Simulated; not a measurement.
## Ge, response to strain

Base system: Ge in the diamond structure (space group Fd-3m, No. 227).

```
CELL_PARAMETERS angstrom
      0.00000     2.88111     2.88111
      2.88111     0.00000     2.88111
      2.88111     2.88111     0.00000
ATOMIC_POSITIONS crystal
  Ge 0.50000 0.50000 0.50000
  Ge 0.75000 0.75000 0.75000
```

Cartesian axes are those of the cell as printed.

Strains are applied to the cell and any free atomic positions relax; under biaxial strain the out-of-plane vector relaxes too.

Method: PBE, PAW, cutoff 420 eV, spin-orbit coupling left out, earlier PAW set.

Task: Only one of these has a band gap. Which?
(A) biaxial strain +1.70 %, plane normal [001], relaxed out of plane
(B) uniaxial strain ε_xx = +0.30 %
(C) isotropic strain −4.93 %
(D) isotropic strain −0.37 %
(E) biaxial strain −2.41 %, plane normal [001], relaxed out of plane

Result: C, isotropic strain −4.93 %. Computed: isotropic strain −0.37 %: zero; biaxial strain +1.70 %, plane normal [001], relaxed out of plane: zero; isotropic strain −4.93 %: 0.41 eV; uniaxial strain ε_xx = +0.30 %: zero; biaxial strain −2.41 %, plane normal [001], relaxed out of plane: zero

Gaps are Kohn–Sham eigenvalue differences; semilocal functionals usually give less than the measured gap. No phonon test of stability was made. A zero or small gap of Ge can be the functional's error rather than a property of the material.
